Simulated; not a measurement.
Starting structure for a constructed model of the (111) surface of fcc Au, a pseudomorphic layer of Re in the host's stacking (bottom of the slab: a bare face, its two planes held).

```yaml
crystal:
  lattice:
    - [2.93959, 0.00000, 0.00000]
    - [-1.46980, 2.54576, 0.00000]
    - [0.00000, 0.00000, 30.50000]
  atoms:
    - { symbol: Au, position: [0.33333, 0.66667, 0.26291] }
    - { symbol: Au, position: [0.66667, 0.33333, 0.34160] }
    - { symbol: Au, position: [0.00000, 0.00000, 0.42030] }
    - { symbol: Au, position: [0.33333, 0.66667, 0.49899] }
    - { symbol: Au, position: [0.66667, 0.33333, 0.57769] }
    - { symbol: Au, position: [0.00000, 0.00000, 0.65638] }
    - { symbol: Re, position: [0.33333, 0.66667, 0.73709] }
```

The numbers are results of PBE (plane waves to 420 eV, PAW), not measurements.

Model: 7-atom slab, 14.5 Å thick at the start, 15x15x1 mesh, Fermi-Dirac 0.1 eV, dipole correction, 2 atoms held, the rest relaxed; start symmetry kept, larger cells not searched; no spin, no spin-orbit, no U. Held atoms (counted from 1): 1, 2.

Q: Which atoms move most when this structure relaxes, how far, and what energy is gained?

A: the energy falls by 0.17 eV. In PBE it is, or lies within 0.01 eV a 1x1 cell of, the lowest of the 2 structures of its composition computed so far; larger cells were not tried. Moves over a fifth of the largest (Å, atoms counted from 1):

| atom | Δx | Δy | Δz |
|---|---|---|---|
| Re7 | 0.00 | 0.00 | -0.24 |

Path of the relaxation:

```csv
step,E − E_final (eV),largest force component (eV/Å)
1,0.169,1.105
2,0.039,0.908
3,0.004,0.201
4,0.000,0.043
5,0.000,0.001
```
